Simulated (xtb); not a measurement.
xtb 6.7.1, GFN1-xTB: Zr(Cl)2(OtBu)2 (CC(C)(C)[O][Zr]([Cl])([Cl])[O]C(C)(C)C), 31 atoms. The geometry is a generated start, not checked to be a minimum at this level.

```yaml
run_flags: --grad
method: GFN1-xTB
"--acc": 1 (default)
"--etemp (K)": 300 (default)
basis_functions: 106
valence_electrons: 80
```

Charge 0 and multiplicity 1 are set for this test and not shown to be the ground state.

One run each on 1 thread. Values of broydamp tried: 0.02, 0.05, 0.1, 0.2, 0.4 (default), 0.6, 0.8, 1.

Task: How does the count of SCC iterations change with broydamp, and where is it least?

Result: Fewest SCC iterations, within one of each other: 0.4 (default) with 12, 0.6 with 11. The count rises to 18 at 0.02. All converge to one solution.

```csv
broydamp,SCC iterations,end
0.02,18,same solution
0.05,17,same solution
0.1,14,same solution
0.2,13,same solution
0.4 (default),12,same solution
0.6,11,same solution
0.8,14,same solution
1,17,same solution
```
